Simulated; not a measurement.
**A computed series for Na2PdH4: point defects**

The reference is a 14-atom supercell of Na$_{2}$PdH$_{4}$ (space group I4/mmm, No. 139; a = 5.2563 Å, c = 6.5298 Å; a cell from a computed database, its experimental status unchecked) at its relaxed geometry.

One neutral defect a cell, atoms relaxed at fixed cell.

Method: PBEsol (PAW; 420 eV plane waves; without spin-orbit coupling).

| variant | largest displacement of a host atom from its site in the perfect cell | pressure |
|---|---|---|
| perfect supercell | – | 0.0 GPa |
| H interstitial (started 2.10 Å from the nearest host atom) | 0.06 Å | 0.4 GPa |
| Li on a Na site | ___ | ___ |
| Pd on a H site (antisite) | 0.19 Å | -2.5 GPa |
| Pd vacancy | 2.37 Å | ___ |

**Question.** Some entries are withheld; estimate them.

**Answer.** 
- Li on a Na site, largest displacement of a host atom from its site in the perfect cell: 0.11 Å
- Li on a Na site, pressure: -1.6 GPa
- Pd vacancy, pressure: -1.0 GPa

Other magnetic orders, which the real material may have, were not ruled out. The cell is small, so the values are those of an ordered compound at a high defect concentration; dilute-limit values will differ. A case with no gap was solved on a k-mesh chosen for an insulator, which is coarse for it. Seeded moments were not kept for Li on a Na site, Pd on a H site (antisite) and Pd vacancy.
